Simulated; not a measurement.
## ZrCl2 (R3m, No. 160)

The numbers are results of r²SCAN+rVV10 (plane waves, PAW), not measurements.

Numerical settings: plane-wave cutoff 500 eV, 14×14×14 k mesh, Fermi–Dirac smearing 0.05 eV, scalar-relativistic PAW data made under PBE.

Cell (relaxed at this level):

```
CELL_PARAMETERS angstrom
      1.69443     0.97828     6.46166
     -1.69443     0.97828     6.46166
      0.00000    -1.95656     6.46166
ATOMIC_POSITIONS crystal
  Zr 0.00007 0.00007 0.00007
  Cl 0.42174 0.42174 0.42174
  Cl 0.24508 0.24508 0.24508
```

```yaml
band_gap: 1.10 eV (on the SCF k mesh)
```

Spin–orbit coupling is not included.

The program is a quantum-chemistry and plane-wave code.
